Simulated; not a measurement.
Starting structure for a constructed model of the (111) surface of fcc Au, (√3x√3)R30° surface alloy, In on one Au site of the top plane (bottom of the slab: a bare face, its two planes held).

```yaml
crystal:
  lattice:
    - [4.40939, 2.54576, 0.00000]
    - [-4.40939, 2.54576, 0.00000]
    - [0.00000, 0.00000, 28.50000]
  atoms:
    - { symbol: Au, position: [0.00000, 0.66667, 0.28925] }
    - { symbol: Au, position: [0.33333, 0.33333, 0.28925] }
    - { symbol: Au, position: [0.66667, 0.00000, 0.28925] }
    - { symbol: Au, position: [0.00000, 0.33333, 0.37346] }
    - { symbol: Au, position: [0.33333, 0.00000, 0.37346] }
    - { symbol: Au, position: [0.66667, 0.66667, 0.37346] }
    - { symbol: Au, position: [0.00000, 0.00000, 0.45768] }
    - { symbol: Au, position: [0.33333, 0.66667, 0.45768] }
    - { symbol: Au, position: [0.66667, 0.33333, 0.45768] }
    - { symbol: Au, position: [0.00000, 0.66667, 0.54190] }
    - { symbol: Au, position: [0.33333, 0.33333, 0.54190] }
    - { symbol: Au, position: [0.66667, 0.00000, 0.54190] }
    - { symbol: Au, position: [0.00000, 0.33333, 0.62611] }
    - { symbol: Au, position: [0.33333, 0.00000, 0.62611] }
    - { symbol: Au, position: [0.66667, 0.66667, 0.62611] }
    - { symbol: In, position: [0.00000, 0.00000, 0.71075] }
    - { symbol: Au, position: [0.33333, 0.66667, 0.71075] }
    - { symbol: Au, position: [0.66667, 0.33333, 0.71075] }
```

The numbers are results of PBE (plane waves to 420 eV, PAW), not measurements.

Slab: 18 atoms, 12.0 Å thick at the start; k 9x9x1, smearing 0.1 eV, dipole-corrected; 6 atoms held, the rest relaxed; start symmetry kept, larger cells not searched; no spin, no spin-orbit, no U. Held atoms (counted from 1): 1, 2, 3, 4, 5, 6.

**Question.** Which atoms move most when this structure relaxes, how far, and what energy is gained?

**Answer.** the energy falls by 0.083 eV. It is one candidate, not shown to be the stable structure of the face. Moves over a fifth of the largest (Å, atoms counted from 1):

```tsv
atom	Δx	Δy	Δz
In16	0.00	0.00	0.30
```

Path of the relaxation:

```
step  E − E_final (eV)  largest force component (eV/Å)
----  ----------------  ------------------------------
1                0.083                           0.566
2                0.010                           0.094
3                0.002                           0.046
4                0.000                           0.006
```
